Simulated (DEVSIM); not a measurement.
# GaP n-p junction from an implanted or diffused profile

System: GaP n-p junction from an implanted or diffused profile, at 350 K.

| layer (left to right) | material | thickness (μm) | Na (cm⁻³) | τn (s) | τp (s) |
|---|---|---|---|---|---|
| 1 | GaP | 34.0 | 2.8e14 | 2.3e-7 | 2.3e-7 |

Added donor profile: 3.8e18 cm⁻³ × exp(−(x − 0.064 μm)²/(2·(0.14 μm)²)). Left contact: ohmic. Right contact: ohmic. Voltage is applied to the left contact. Recombination: SRH at mid-gap, Auger. Mobility is constant in doping.

This is a model device: material constants are rounded textbook-type values typed into the input, and sizes, dopings and lifetimes were drawn at random. Values at 300 K; Nc and Nv go as T^1.5, mobilities as T to minus their exponent, the gap by Varshni's rule with the affinity fixed.

```
parameter             GaP
----------------  -------
gap (eV)             2.26
affinity (eV)         3.8
permittivity         11.1
Nc (cm⁻³)          1.8e19
Nv (cm⁻³)          1.9e19
μn (cm²/Vs)           250
μp (cm²/Vs)           150
T exponent of μn      1.6
T exponent of μp     1.98
Cn (cm⁶/s)          1e-30
Cp (cm⁶/s)          1e-30
Varshni α (eV/K)  0.00058
Varshni β (K)         372
```

DEVSIM, 1D drift-diffusion, Boltzmann statistics, complete ionisation; no tunnelling, impact ionisation, image-force lowering or self-heating.

```yaml
potential_step_across_the_device_at_zero_bias: 1.840 V
Dark forward voltage at 1 A/cm²: 1.765 V
Dark forward voltage at 100 A/cm²: 3.003 V
```

Dark reverse current:

```json
[
 {"V (V)": "0.20", "J (A/cm²)": "1.7e-14"},
 {"V (V)": "0.30", "J (A/cm²)": "2.3e-14"},
 {"V (V)": "0.40", "J (A/cm²)": "2.9e-14"},
 {"V (V)": "0.60", "J (A/cm²)": "4.1e-14"},
 {"V (V)": "0.80", "J (A/cm²)": "5.1e-14"},
 {"V (V)": "1.00", "J (A/cm²)": "6.1e-14"},
 {"V (V)": "1.30", "J (A/cm²)": "7.5e-14"},
 {"V (V)": "1.60", "J (A/cm²)": "8.8e-14"},
 {"V (V)": "2.00", "J (A/cm²)": "1.0e-13"}
]
```

Dark forward current:

```csv
V (V),J (A/cm²)
-0.25,-4.8e-13
-0.75,-2.5e-9
-0.90,-3.4e-8
-1.00,-2.0e-7
-1.15,-3.2e-6
-1.30,-9.5e-5
-1.45,-0.0069
-1.60,-0.15
-1.70,-0.52
-1.85,-2.1
-2.00,-6.5
-2.15,-15
-2.25,-24
-2.40,-39
-2.55,-55
-2.70,-71
-2.85,-86
-2.95,-95
-3.10,-110
-3.25,-120
```
